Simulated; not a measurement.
Antifluorite Li2Te, treated with Hartree–Fock (plane waves, PAW).

Numerical settings: plane-wave cutoff 460 eV, 8×8×8 k mesh, Fermi–Dirac smearing 0.01 eV, scalar-relativistic PAW data made under PBE.

Response to compression and expansion:

```tsv
V (Å³/atom)	P (GPa)	direct gap at Γ (eV)	smallest gap on the k mesh (eV)
23.739	1.34	9.486	8.370
24.617	0.35	9.291	8.389
24.988	-0.02	9.213	8.394
25.613	-0.58	9.085	8.402
26.238	-1.08	8.963	8.408
```

The fundamental gap (8.39 eV at the equilibrium volume, on the SCF mesh) lies elsewhere than Γ–Γ.

Spin–orbit coupling is not included; with these elements it can move the gap by several tenths of an eV or more.
